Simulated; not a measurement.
## H on the 1x1 (111) surface of ceria (cut with top plane O), one in a 2x2 cell, started at the site 'over O at depth 1.6 Å'

These are r2SCAN, at the PBE geometry and the start's symmetry (plane waves to 500 eV, PAW) values and carry that method's errors.

Slab: 37 atoms, 7.8 Å thick at the start under the adsorbate (thin: gaps and levels are the slab's own); k 3x3x1, smearing 0.01 eV, dipole-corrected; single point; on the structure that PBE left under its start's symmetry; spin-polarised, ending with about 1.0 μB a cell; orders that need a larger cell were not tried, no spin-orbit, no U, no dispersion correction. The program's check for a lower electronic state was not made.

```
Quantity                                                                                                               Result
--------------------------------------------------------------------------------------  -------------------------------------
adsorption energy against ½ H2(g) at the same level                                                                   2.19 eV
gap of the slab on its k-mesh                                                                                         1.71 eV
highest filled level below the top vacuum level                                                                       6.31 eV
change of the step from the bottom to the top vacuum level, against the clean slab                                   0.070 eV
height of the binding atom over the mean of the host atoms within 0.3 Å of the top one                                1.153 Å
magnetic moment of the cell                                                                                           1.00 μB
nearest host atoms of the binding atom                                                  O at 2.53 Å, O at 2.53 Å, O at 2.53 Å
```

A negative adsorption energy means that the adsorbate is more stable on the surface than in its reference. Here symmetry holds the H atom over the hollow between three O atoms, 2.53 Å from each, and it keeps most of its moment (0.70 μB): it is nearly a free atom, not a bonded one. The energy is therefore not that of hydrogen's stable adsorption on ceria, where H bonds to one surface O as a hydroxyl.
